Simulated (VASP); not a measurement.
**ZnSe: transverse stress against strain**

ZnSe (zinc blende, F-43m, 23.569 Å³/atom and stress up to 0.15 GPa in the relaxed cell, cube axes along x, y and z) under an equal strain ε along x and y, with z held. PBE in VASP (plane waves, PAW), 480 eV, 10×10×10 Γ-centred mesh, Gaussian smearing 0.05 eV; ions are relaxed, or left where forces stay under 0.02 eV/Å, within the symmetry of each cell. Stress is positive for a compressed cell.

Here s stands for strain and y for stress zz.

```csv
strain (%),stress zz (GPa)
-3.00,?
-1.50,1.65
-1.00,1.12
-0.50,0.62
0.00,0.15
0.50,-0.30
1.00,-0.72
1.50,-1.13
```

Using a straight line, estimate the missing y at s = -3.00 from the other rows, showing the fit.

Means: s 0, y 0.199. About the means, the sum of products is -6.4700 and the sum of squares of s is 7.0000; the slope is their ratio. Least squares gives y = 0.199 - 0.9243·s. Residuals (row less fit): 0.065, -0.003, -0.041, -0.049, -0.037, 0.005, 0.057; standard error 0.051 (degrees of freedom: 5). The slope gives the elastic constant 2C12 = 92 ± 2 GPa (± standard error of the fit, which holds the terms cut off). At the withheld row, y = 0.199 - 0.9243 × (-3.0) = 2.972 GPa. The calculation gives 3.43 GPa, 0.458 GPa above the prediction (10.0 % of the range of y in the table). The row lies outside the fitted rows, so this is an extrapolation. From the scatter of the fitted rows alone, a prediction at this place has a standard error of 0.079 GPa, so the miss is 5.8 times that.

A polynomial of degree 2 through the 12 other runs of the series gives 3.40 there, so most of the miss is curvature that the fit leaves out. Rows are the converged runs of the series near zero and its far end, less any whose ions stayed unrelaxed beside relaxed ones; series whose fitted rows scatter by over a few per cent of the range, as at a crossing or softening among them, aren't shown in this form. Most that stay on the fit to the last digits aren't either.
